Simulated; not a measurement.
# Au: tensor shear ε_xy = +0.57 %

The reference is Au in the fcc (Cu type) structure (space group Fm-3m, No. 225; a = 4.1579 Å; relaxed with 0.1 eV smearing). Axes: x, y, z lie along the cube axes.

The change: a pure shear with ε_xy = ε_yx = 0.0057; the atoms relax in the strained cell.

Computed with plane-wave PAW DFT at the PBE level (unnamed code 420 eV), scalar-relativistic without spin-orbit coupling. k-mesh 27×27×27 (Γ-centred); smearing 0.1 eV (Fermi–Dirac).

Space group: Immm (No. 71) (base Fm-3m (No. 225))
Shortest interatomic distance: 2.923 Å (base 2.940 Å)
Energy relative to the base (free energy F): +0.1 meV/atom
Pressure (mean of the normal stresses, compression positive): 0.0 GPa (base 0.0 GPa)
Band gap: zero (base zero)
Stress (xx, yy, zz, yz, xz, xy; compression positive): (0.0, 0.0, 0.0, 0.0, 0.0, -0.2) GPa

Final structure:

```
CELL_PARAMETERS angstrom
      0.01185     2.07894     2.07894
      2.07894     0.01185     2.07894
      2.09079     2.09079     0.00000
ATOMIC_POSITIONS crystal
  Au 0.00000 0.00000 0.00000
```

Cost of the whole job for the changed cell (relaxation, final SCF and bands): about 90 core-seconds (a rough figure).

No phonon test of stability was made.
